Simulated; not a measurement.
Given:

```
O2Si
1.0
    5.07995     0.00000     0.00000
   -2.53998     4.39937     0.00000
    0.00000     0.00000     5.55896
Si O
3 6
Direct
  0.00000   0.50000   0.66667
  0.50000   0.00000   0.00000
  0.50000   0.50000   0.33333
  0.79226   0.58451   0.50000
  0.20774   0.79226   0.83333
  0.41549   0.20774   0.16667
  0.20774   0.41549   0.50000
  0.79226   0.20774   0.83333
  0.58451   0.79226   0.16667
```

All values below come from PBEsol, rigid bands (plane waves, PAW, scalar-relativistic). Geometry: cell and atoms relaxed with PBEsol.

**Question.** Predict the hole conductivity mass (n e² τ/σ) at 300 K, by direction if it differs.

**Answer.** 4.8 (x), 4.8 (y), 2.4 (z) mₑ.

**Question.** Predict the electron conductivity mass (n e² τ/σ) at 300 K, by direction if it differs.

**Answer.** 0.54 (x), 0.54 (y), 0.52 (z) mₑ.

**Question.** And the band gap?

**Answer.** 5.54 eV at this level; semilocal functionals usually fall short of the measured gap.

Rigid bands, one relaxation time for all states, no polarons. Spin-orbit coupling is left out; where it splits the top of the valence band it changes the hole mass and lowers the gap by about a third of the splitting.

SiO2 (P6_222) is not the form stable at room temperature and pressure; it is a metastable, high-pressure, high- or low-temperature or hypothetical form.
